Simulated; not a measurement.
TiC (rock salt; ideal stoichiometry), cell Ti32C32, started from the crystal [in the run: it stayed crystalline; mean temperature 288 K (target 300 K)]; MD at a mean temperature of 288 K and a mean pressure of -0.2 GPa, 3.2 ps sampled (in preparation the cell's shape was held), k-points: one point, (1/4, 1/4, 1/4), no spin polarisation or spin-orbit coupling.

Prepared at the same level. The single k-point off the zone centre breaks the cell's symmetry and adds a spurious shear stress. Nuclei are classical, so zero-point motion is missing. On the run's last frame a denser k-mesh moved the forces by 0.099 eV/Å rms, the static pressure by -0.27 GPa and the free energy by -16 meV/atom, which is about how far such values are converged. Warnings of the run: stress scf threshold loose, symmetry auto disabled.

Q: What is the computed volume per atom; first peak of g(C-Ti); Ti-C-Ti angle (PBE)?

A: 
| Item | Value |
|---|---|
| volume per atom | 10.3 Å³ |
| first peak of g(C-Ti) | 2.17 Å, height 13.7 |
| Ti-C-Ti angle | mean 107°, spread 35°, most frequent near a right angle |
